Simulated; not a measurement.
## A computed series for MgTe: response to strain

Take MgTe in the zinc blende structure (space group F-43m, No. 216; a = 6.509 Å) as the base. Axes: x, y, z lie along the cube axes.

Strains are applied to the cell and any free atomic positions relax; under biaxial strain the out-of-plane vector relaxes too.

Level of theory: DFT with PBE, PAW potentials and a 420 eV plane-wave cutoff, spin-orbit coupling left out.

Notes on the quantities. energy relative to the base: free energy F.

```csv
change,band gap,out-of-plane strain,energy relative to the base
base,2.33 eV,–,0 meV/atom
"biaxial strain −3.00 %, plane normal [001], relaxed out of plane",2.34 eV,+3.74 %,+7.3 meV/atom
"biaxial strain −2.00 %, plane normal [001], relaxed out of plane",2.34 eV,+2.52 %,+3.2 meV/atom
"biaxial strain −1.00 %, plane normal [001], relaxed out of plane",2.34 eV,?,+0.8 meV/atom
"biaxial strain −0.50 %, plane normal [001], relaxed out of plane",2.33 eV,+0.63 %,+0.2 meV/atom
"biaxial strain +0.50 %, plane normal [001], relaxed out of plane",2.29 eV,-0.68 %,+0.2 meV/atom
"biaxial strain +1.50 %, plane normal [001], relaxed out of plane",2.22 eV,-2.03 %,+1.7 meV/atom
"biaxial strain +2.00 %, plane normal [001], relaxed out of plane",2.19 eV,-2.72 %,+2.9 meV/atom
"biaxial strain +2.50 %, plane normal [001], relaxed out of plane",2.15 eV,?,+4.5 meV/atom
"biaxial strain +3.00 %, plane normal [001], relaxed out of plane",?,?,+6.4 meV/atom
```

Problem. Fill in the withheld entries from the trend.

Solution. 
- biaxial strain −1.00 %, plane normal [001], relaxed out of plane, out-of-plane strain: +1.27 %
- biaxial strain +2.50 %, plane normal [001], relaxed out of plane, out-of-plane strain: -3.43 %
- biaxial strain +3.00 %, plane normal [001], relaxed out of plane, band gap: 2.12 eV
- biaxial strain +3.00 %, plane normal [001], relaxed out of plane, out-of-plane strain: -4.15 %

Spin-orbit coupling, missing from the scalar runs, can matter with Te. No phonon test of stability was made.
